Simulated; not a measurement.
Relaxation of the outer planes of the (11-22) surface of hcp Zn in its 1x1 cell, outermost plane spacing 1.17 Å in the ideal cut.

Calculation: PBE (plane waves to 420 eV, PAW).

Model: 20-atom slab, 10.5 Å thick at the start, 8x7x1 mesh, Fermi-Dirac 0.1 eV, dipole correction, all atoms relaxed; start symmetry kept, larger cells not searched; no spin, no spin-orbit, no U.

| plane | atoms | bulk spacing to the next (Å) | relaxed spacing (Å) | change (%) | rumpling (Å) |
|---|---|---|---|---|---|
| 1 | 2 Zn | 1.171 | 0.310 | -73.5 | 0.00 |
| 2 | 2 Zn | 1.171 | 1.932 | 65.1 | 0.00 |
